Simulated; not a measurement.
Here is the system:

```
CELL_PARAMETERS angstrom
      0.00000     2.16684     2.16684
      2.16684     0.00000     2.16684
      2.16684     2.16684     0.00000
ATOMIC_POSITIONS crystal
  P  0.75000 0.75000 0.75000
  B  0.00000 0.00000 0.00000
```

This is zinc-blende BP, relaxed under a pressure of 30 GPa. No spin polarisation.

Level of theory: r2SCAN (PAW, spin-orbit coupling left out). k-mesh 12×12×12 (Γ-centred); smearing 0.05 eV (Fermi–Dirac).

Question: Predict the gap character and band gap.

Answer: 
```json
{
 "gap_character": "indirect, Γ → Γ–X (89 % along)",
 "band_gap": "1.19 eV"
}
```

No symmetry-breaking start was tried, so stability is untested. Other phases were not compared at this pressure.
